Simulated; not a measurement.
## A constructed model of the (110) surface of bcc Ta, a pseudomorphic layer of Fe in the host's stacking (bottom of the slab: a bare face, its two planes held)

Calculation: PBE (plane waves to 420 eV, PAW).

Slab: 7 atoms, 14.4 Å thick at the start; k 14x14x1, smearing 0.1 eV, dipole-corrected; 2 atoms held, the rest relaxed; the Fe layer was started too far out and moved 0.78 Å inward, so the energy released depends on that starting height and is no property of the surface; start symmetry kept, larger cells not searched; spin-polarised, started with a moment on the Fe atom only; orders that need a larger cell were not tried, no spin-orbit, no U. It is one candidate, not shown to be the stable structure of the face.

```json
{
 "work_function_of_the_top_face": "3.96 eV",
 "energy_released_by_relaxation": "0.86 eV",
 "magnetic_moment_of_the_cell": "2.16 μB",
 "cost": "very roughly 14 core-minutes"
}
```
